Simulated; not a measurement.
Start from CuAu (space group P4/mmm, No. 123; a = 2.813 Å, c = 3.593 Å; relaxed with 0.1 eV smearing). Axes: x, y, z lie along a, b, c of the conventional cell.

Level of theory: PBEsol, PAW, cutoff 420 eV, spin-orbit coupling left out.

Base values:

* **Pressure**: 0.0 GPa

It is then changed as follows: biaxial strain +1.50 %, plane normal [001], relaxed out of plane (Cartesian); in-plane vectors clamped, the third vector and the atoms free.

### Question
Predict the new pressure.

### Answer
The pressure (mean of the normal stresses, compression positive) goes from zero to -0.5 GPa.

### Question
What does the calculation give for the out-of-plane strain after the change?

### Answer
The out-of-plane strain comes out as -2.71 %.

Whether these cells are dynamically stable was not tested. The final runs are not spin-polarised.
